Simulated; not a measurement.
The reference is BeS in the zinc blende structure (space group F-43m, No. 216; a = 4.796 Å). Axes: x, y, z lie along the cube axes.

Calculations: LDA (PAW, spin-orbit coupling left out).

For the base:

| Item | Result |
|---|---|
| Electron mass | 0.80 mₑ along k, 0.28 mₑ across (at X) |
| Volume per atom | 13.79 Å³ |

One thing is altered: tensile biaxial strain of 1.00 % in the plane normal to [001], as in epitaxy on a mismatched substrate; the out-of-plane cell vector and the atoms relax.

Q: How does this affect the electron mass?

A: The electron mass goes from 0.80 mₑ along k, 0.28 mₑ across (at X) to 0.78 mₑ along k, 0.28 mₑ across (at X).

Q: How does this affect the volume per atom?

A: The volume per atom increases by 0.16 Å³ (13.79 Å³ → 13.95 Å³).

The levels and masses belong to the bands next to the band gap. Masses are band curvatures over ±0.01 Å⁻¹ around the edge. Along k means along the line from Γ to the band edge. Whether these cells are dynamically stable was not tested.
